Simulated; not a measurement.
Consider a (110) superlattice of 7 layers of MgO and 7 of ZnO (both in the rock salt type), in-plane lattice that of ZnO; the cell holds Mg7O14Zn7 (ZnO held in this type, which need not be the stable form). Offsets are the edge of ZnO less that of MgO.

Methods: PBE (plane waves to 420 eV, PAW); HSE06 (plane waves to 420 eV, PAW). Geometries and values that name no level are of the first. Spin–orbit coupling is left out; PBE gaps are too small against experiment. Its k-point mesh 8×6×1, Fermi–Dirac width 0.01 eV. HSE06 ran on meshes of its own (7×5×7); its edges and gaps are taken over the mesh and over extra points off it, mostly where PBE has its edges.

Problem. Predict its period, gap and band alignment.

Solution. The period comes out as 21.15 Å and the in-plane lattice vector is 3.062 Å. The strain of bulk MgO held on this lattice, in plane and along the normal comes out as +1.80 %, then -0.65 % and the PBE gap of the superlattice over the mesh and listed points off it comes out as 1.49 eV. The valence offset, ZnO less MgO (PBE) comes out as +0.66 eV and the valence offset, ZnO less MgO (HSE06 edges on the PBE line-up) is +0.60 eV.
